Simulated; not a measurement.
(InP)4/(CdSe)4 wurtzite (10-10) superlattice on InP (InP held in this type, which need not be the stable form)

A (10-10) superlattice of 4 layers of InP and 4 of CdSe (both in the wurtzite type), in-plane lattice that of InP; the cell holds In8P8Cd8Se8 (InP held in this type, which need not be the stable form). Offsets are the edge of CdSe less that of InP.

Values marked by level come from PBE (plane waves to 420 eV, PAW); HSE06 with spin-orbit coupling (plane waves to 420 eV, PAW). Geometries and values that name no level are of the first. Values not marked SOC have no spin–orbit coupling; PBE gaps are too small against experiment. Its k-point mesh 6×4×1, Fermi–Dirac width 0.01 eV. HSE06 ran on meshes of its own (4×3×3, 4×3×2, 4×3×1); its edges and gaps are taken over the mesh and over extra points off it, mostly where PBE has its edges.

```
Property                                                                                            Value
------------------------------------------------------------------------  -------------------------------
period                                                                                            30.36 Å
in-plane lattice vector                                                                           4.208 Å
strain of bulk CdSe held on this lattice, in plane and along the normal   -4.00 and -3.53 %, then +4.07 %
PBE gap of the superlattice over the mesh and listed points off it                                0.41 eV
HSE06+SOC gap of the superlattice over the mesh and listed points off it                          1.18 eV
valence offset, CdSe less InP (PBE)                                                              -0.25 eV
valence offset (HSE06+SOC)                                                                       -0.33 eV
conduction offset (HSE06+SOC)                                                                    -0.23 eV
alignment (HSE06+SOC)                                                                 type II (staggered)
```

```xyz
32
Lattice="4.2077 0.0000 0.0000 0.0000 6.9016 0.0000 0.0000 0.0000 30.3643" Properties=species:S:1:pos:R:3 pbc="T T T"
In     0.0000     0.0375     0.1130
P      0.0000     2.5832     0.0044
In     2.1039     3.3937     1.2332
P      2.1039     5.9861     1.2398
In     2.1039    -0.0388     3.6719
P      2.1039     2.5468     3.6717
In     0.0000     3.4073     4.8844
P      0.0000     5.9944     4.8811
In     0.0000    -0.0435     7.3110
P      0.0000     2.5436     7.3143
In     2.1039     3.4120     8.5235
P      2.1039     5.9976     8.5237
In     2.1039    -0.0570    10.9622
P      2.1039     2.5353    10.9556
In     0.0000     3.4882    12.0823
P      0.0000     6.0340    12.1910
Cd     0.0000    -0.0932    14.6123
Se     0.0000     2.6145    14.6248
Cd     2.1039     3.5062    16.0033
Se     2.1039     6.1424    16.1115
Cd     2.1039     0.0207    18.6654
Se     2.1039     2.6694    18.5406
Cd     0.0000     3.4747    19.9424
Se     0.0000     6.1213    20.0688
Cd     0.0000     0.0239    22.6173
Se     0.0000     2.6705    22.4909
Cd     2.1039     3.4715    23.8943
Se     2.1039     6.1202    24.0190
Cd     2.1039     0.0554    26.5564
Se     2.1039     2.6916    26.4481
Cd     0.0000     3.3576    27.9474
Se     0.0000     6.0653    27.9349
```
